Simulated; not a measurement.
**HfSiO4 (I4₁/amd, No. 141, 12 atoms in the cell; start mp-4609)**

Level of theory: PBEsol (plane waves, PAW).

Run with plane-wave cutoff 500 eV, 10×10×10 k mesh, gaussian smearing 0.02 eV, scalar-relativistic PAW data made under PBE.

Cell (relaxed at this level):

```
CELL_PARAMETERS angstrom
     -3.29119     3.29119     2.98298
      3.29119    -3.29119     2.98298
      3.29119     3.29119    -2.98298
ATOMIC_POSITIONS crystal
  Hf 0.00000 0.00000 0.00000
  Hf 0.75000 0.25000 0.50000
  Si 0.25000 0.75000 0.50000
  Si 0.50000 0.50000 0.00000
  O  0.13332 0.31811 0.81521
  O  0.06811 0.75290 0.68479
  O  0.50290 0.31811 0.18479
  O  0.06811 0.38332 0.31521
  O  0.61668 0.93189 0.68479
  O  0.68189 0.86668 0.18479
  O  0.24710 0.93189 0.31521
  O  0.68189 0.49710 0.81521
```

```
Item                            Value
--------  ---------------------------
band gap  5.38 eV (on the SCF k mesh)
```

Note: the relaxation could not lower the start's symmetry, so the cell can be a saddle point above a distorted one.

Spin–orbit coupling is not included.

A start named mp-… is a Materials Project structure, which need not be a measured phase.

The program is a first-principles code.
